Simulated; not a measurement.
zinc blende ZnSe, (110) cell, strained to GaAs +3.0% (held in plane at the lattice of GaAs strained by +3 %) (the substrate's cell is 0.1 % off cubic on its mesh, so the two in-plane strains differ): strain +3.27 and +3.16 % in plane, -1.97 % along the normal after relaxing.

```yaml
crystal:
  lattice:
    - [4.18609, 0.00000, 0.00000]
    - [0.00000, 5.91401, 0.00000]
    - [0.00000, 0.00000, 3.97377]
  atoms:
    - { symbol: Zn, position: [0.00000, 0.00339, 0.00000] }
    - { symbol: Se, position: [0.50000, 0.24661, 0.00000] }
    - { symbol: Zn, position: [0.50000, 0.50339, 0.50000] }
    - { symbol: Se, position: [0.00000, 0.74661, 0.50000] }
```

Levels used, each named beside its values: PBE (plane waves to 420 eV, PAW); PBE with spin-orbit coupling (plane waves to 420 eV, PAW); HSE06 (plane waves to 420 eV, PAW); HSE06 with spin-orbit coupling (plane waves to 420 eV, PAW). Geometries and values that name no level are of the first. Values not marked SOC have no spin–orbit coupling; PBE gaps are too small against experiment. Its k-point mesh 8×5×8, Fermi–Dirac width 0.01 eV. HSE06 ran on meshes of its own (5×4×5, 4×3×4); its edges and gaps are taken over the mesh and over extra points off it, mostly where PBE has its edges.

All levels ran on one geometry.

```json
[
 {"level": "PBE", "mesh": "8×5×8", "gap (eV)": "0.80", "valence edge over the mean potential (eV)": "1.19", "conduction edge (eV)": "1.99"},
 {"level": "HSE06", "mesh": "5×4×5", "gap (eV)": "1.86", "valence edge over the mean potential (eV)": "0.58", "conduction edge (eV)": "2.44"},
 {"level": "PBE+SOC", "mesh": "8×5×8", "gap (eV)": "0.73", "valence edge over the mean potential (eV)": "1.26", "conduction edge (eV)": "1.99"},
 {"level": "HSE06+SOC", "mesh": "4×3×4", "gap (eV)": "1.79", "valence edge over the mean potential (eV)": "0.66", "conduction edge (eV)": "2.45"}
]
```
